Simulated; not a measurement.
Take Mn2B (space group I4/mcm, No. 140; a = 5.0106 Å, c = 4.0625 Å; non-magnetic) as the base.

Computed with an electronic-structure code, PBEsol, PAW, cutoff 420 eV, without spin-orbit coupling.

Before the change:

```
Property                    Value
-------------------  ------------
Magnetic state       non-magnetic
Largest site moment       0.00 μB
```

One thing is altered: the run starts spin-polarised with antiparallel Mn moments in a 12-atom cell (cell doubled with q = (1/2, 1/2, 1/2) in the reciprocal basis of the base), and the cell is relaxed again.

Starting cell:

```yaml
crystal:
  lattice:
    - [0.00000, 0.00000, -4.06245]
    - [-5.01057, 0.00000, 0.00000]
    - [0.00000, 5.01057, 0.00000]
  atoms:
    - { symbol: Mn, position: [0.00000, 0.84143, 0.65857] }
    - { symbol: Mn, position: [0.50000, 0.34143, 0.15857] }
    - { symbol: Mn, position: [0.50000, 0.65857, 0.84143] }
    - { symbol: Mn, position: [0.00000, 0.15857, 0.34143] }
    - { symbol: Mn, position: [0.50000, 0.84143, 0.34143] }
    - { symbol: Mn, position: [0.00000, 0.34143, 0.84143] }
    - { symbol: Mn, position: [0.00000, 0.65857, 0.15857] }
    - { symbol: Mn, position: [0.50000, 0.15857, 0.65857] }
    - { symbol: B, position: [0.75000, 0.00000, 0.00000] }
    - { symbol: B, position: [0.25000, 0.50000, 0.50000] }
    - { symbol: B, position: [0.25000, 0.00000, 0.00000] }
    - { symbol: B, position: [0.75000, 0.50000, 0.50000] }
```

Problem. How does this affect the energy relative to the base?

Solution. The energy is nearly the same (to 0.01 eV only: unlike meshes or grids).

Problem. How does this affect the magnetic state?

Solution. The magnetic state becomes antiferromagnetic (moments cancel) (base: non-magnetic). The starting pattern isn't kept: the run ends in a 6-atom cell where two of the four Mn atoms carry opposite moments and the other two carry none.

Problem. Predict the new largest site moment.

Solution. The largest site moment goes from zero to 0.51 μB.

Other magnetic orders, which the real material may have, were not ruled out. Stability against distortions was not tested. Starting moments died away, wholly or in part, for both the antiparallel start and the base; another magnetic solution may exist. The final run from the antiparallel start is spin-polarised and antiferromagnetic; the base started spin-polarised, but its final run is not.
